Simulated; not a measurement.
Start of a relaxation of Re-slab on MoTe2 (a run towards one local minimum of the spacing) (MoTe2 trigonal-prismatic (1H); layers strained to one cell):

```yaml
crystal:
  lattice:
    - [7.00722, 0.00000, 0.00000]
    - [-3.50361, 6.06843, 0.00000]
    - [0.00000, 0.00000, 31.19500]
  atoms:
    - { symbol: Te, position: [0.33333, 0.16667, 0.28851] }
    - { symbol: Te, position: [0.33333, 0.66667, 0.28851] }
    - { symbol: Te, position: [0.83333, 0.16667, 0.28851] }
    - { symbol: Te, position: [0.83333, 0.66667, 0.28851] }
    - { symbol: Mo, position: [0.16667, 0.33333, 0.34653] }
    - { symbol: Mo, position: [0.16667, 0.83333, 0.34653] }
    - { symbol: Mo, position: [0.66667, 0.33333, 0.34653] }
    - { symbol: Mo, position: [0.66667, 0.83333, 0.34653] }
    - { symbol: Te, position: [0.33333, 0.16667, 0.40455] }
    - { symbol: Te, position: [0.33333, 0.66667, 0.40455] }
    - { symbol: Te, position: [0.83333, 0.16667, 0.40455] }
    - { symbol: Te, position: [0.83333, 0.66667, 0.40455] }
    - { symbol: Re, position: [0.19048, 0.23809, 0.49752] }
    - { symbol: Re, position: [0.33333, 0.66667, 0.49752] }
    - { symbol: Re, position: [0.47619, 0.09524, 0.49752] }
    - { symbol: Re, position: [0.61905, 0.52381, 0.49752] }
    - { symbol: Re, position: [0.76190, 0.95238, 0.49752] }
    - { symbol: Re, position: [0.90476, 0.38095, 0.49752] }
    - { symbol: Re, position: [0.04762, 0.80952, 0.49752] }
    - { symbol: Re, position: [0.23810, 0.04762, 0.56884] }
    - { symbol: Re, position: [0.38095, 0.47619, 0.56884] }
    - { symbol: Re, position: [0.52381, 0.90476, 0.56884] }
    - { symbol: Re, position: [0.66667, 0.33333, 0.56884] }
    - { symbol: Re, position: [0.80952, 0.76191, 0.56884] }
    - { symbol: Re, position: [0.95238, 0.19048, 0.56884] }
    - { symbol: Re, position: [0.09524, 0.61905, 0.56884] }
    - { symbol: Re, position: [0.19048, 0.23809, 0.64017] }
    - { symbol: Re, position: [0.33333, 0.66667, 0.64017] }
    - { symbol: Re, position: [0.47619, 0.09524, 0.64017] }
    - { symbol: Re, position: [0.61905, 0.52381, 0.64017] }
    - { symbol: Re, position: [0.76190, 0.95238, 0.64017] }
    - { symbol: Re, position: [0.90476, 0.38095, 0.64017] }
    - { symbol: Re, position: [0.04762, 0.80952, 0.64017] }
    - { symbol: Re, position: [0.23810, 0.04762, 0.71149] }
    - { symbol: Re, position: [0.38095, 0.47619, 0.71149] }
    - { symbol: Re, position: [0.52381, 0.90476, 0.71149] }
    - { symbol: Re, position: [0.66667, 0.33333, 0.71149] }
    - { symbol: Re, position: [0.80952, 0.76191, 0.71149] }
    - { symbol: Re, position: [0.95238, 0.19048, 0.71149] }
    - { symbol: Re, position: [0.09524, 0.61905, 0.71149] }
```

Calculation: PBE+D3(BJ) (plane waves to 420 eV, PAW). No spin–orbit coupling; the runs are not spin-polarised. Its k-point mesh 6×6×1, Fermi–Dirac width 0.05 eV. A dipole correction is on.

Held fixed: the whole cell; x and y of atoms 27, 28, 29, 30, 31, 32, 33, 34, 35, 36, 37, 38, 39, 40 are held; free forces relaxed under 0.02 eV/Å.

Task: What does it relax into, and how much energy is released?

Result: The energy falls by 1.280 eV, and the end has space group P3, which the start had and the run cannot lower; the largest move of an atom within the cell is 0.247 Å (Te12).

```yaml
crystal:
  lattice:
    - [7.00722, 0.00000, 0.00000]
    - [-3.50361, 6.06843, 0.00000]
    - [0.00000, 0.00000, 31.19500]
  atoms:
    - { symbol: Te, position: [0.33392, 0.16508, 0.29390] }
    - { symbol: Te, position: [0.33333, 0.66667, 0.29534] }
    - { symbol: Te, position: [0.83492, 0.16883, 0.29390] }
    - { symbol: Te, position: [0.83117, 0.66608, 0.29390] }
    - { symbol: Mo, position: [0.16591, 0.32624, 0.35246] }
    - { symbol: Mo, position: [0.16032, 0.83409, 0.35246] }
    - { symbol: Mo, position: [0.66667, 0.33333, 0.35205] }
    - { symbol: Mo, position: [0.67376, 0.83968, 0.35246] }
    - { symbol: Te, position: [0.33757, 0.16411, 0.41235] }
    - { symbol: Te, position: [0.33333, 0.66667, 0.40774] }
    - { symbol: Te, position: [0.83589, 0.17346, 0.41235] }
    - { symbol: Te, position: [0.82654, 0.66243, 0.41235] }
    - { symbol: Re, position: [0.19178, 0.23589, 0.49547] }
    - { symbol: Re, position: [0.33333, 0.66667, 0.49358] }
    - { symbol: Re, position: [0.47433, 0.09397, 0.49456] }
    - { symbol: Re, position: [0.61965, 0.52567, 0.49456] }
    - { symbol: Re, position: [0.76411, 0.95589, 0.49547] }
    - { symbol: Re, position: [0.90603, 0.38035, 0.49456] }
    - { symbol: Re, position: [0.04411, 0.80822, 0.49547] }
    - { symbol: Re, position: [0.23920, 0.04776, 0.56392] }
    - { symbol: Re, position: [0.38037, 0.47647, 0.56393] }
    - { symbol: Re, position: [0.52353, 0.90391, 0.56393] }
    - { symbol: Re, position: [0.66667, 0.33333, 0.56346] }
    - { symbol: Re, position: [0.80856, 0.76080, 0.56392] }
    - { symbol: Re, position: [0.95224, 0.19144, 0.56392] }
    - { symbol: Re, position: [0.09609, 0.61963, 0.56393] }
    - { symbol: Re, position: [0.19048, 0.23810, 0.63976] }
    - { symbol: Re, position: [0.33333, 0.66667, 0.64022] }
    - { symbol: Re, position: [0.47619, 0.09524, 0.63966] }
    - { symbol: Re, position: [0.61905, 0.52381, 0.63966] }
    - { symbol: Re, position: [0.76190, 0.95238, 0.63976] }
    - { symbol: Re, position: [0.90476, 0.38095, 0.63966] }
    - { symbol: Re, position: [0.04762, 0.80952, 0.63976] }
    - { symbol: Re, position: [0.23810, 0.04762, 0.70914] }
    - { symbol: Re, position: [0.38095, 0.47619, 0.70924] }
    - { symbol: Re, position: [0.52381, 0.90476, 0.70924] }
    - { symbol: Re, position: [0.66667, 0.33333, 0.70890] }
    - { symbol: Re, position: [0.80952, 0.76190, 0.70914] }
    - { symbol: Re, position: [0.95238, 0.19048, 0.70914] }
    - { symbol: Re, position: [0.09524, 0.61905, 0.70924] }
```
